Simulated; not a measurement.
Take a 15-atom supercell of SrTiO3 in the cubic perovskite structure (space group Pm-3m, No. 221; a = 3.891 Å) at its relaxed geometry as the base.

Calculations: PBEsol (plane waves to 420 eV, PAW, no spin-orbit coupling).

Perturbation: one Sr atom is replaced by Y, atoms relaxed at fixed cell, starting from a slightly rattled geometry.

Tabulated Pauling electronegativity and covalent radius: Sr 0.95, 1.95 Å; Y 1.22, 1.90 Å.

### Question
What happens to the largest displacement of a host atom from its site in the perfect cell and shift of the substituted atom off its lattice site?

### Answer
The largest displacement of a host atom from its site in the perfect cell amounts to 0.37 Å; the shift of the substituted atom off its lattice site comes out as 0.48 Å.

In so small a cell the defect repeats every few ångströms: this is an ordered compound, not a dilute defect. Starting moments died away, wholly or in part, for Y on a Sr site; another magnetic solution may exist. No Hubbard U is applied, and correlation can decide whether such a compound is a metal. Spin-polarised in the final run: Y on a Sr site; the other runs are not. Many cubic perovskites are stable only at high temperature; tilts and polar distortions were not tested in the undoped host, while the doped cell was free to distort within its 15 atoms. The defect cell is spin-polarised and ends with 0.0 μB.

The program is a quantum-chemistry and plane-wave code.
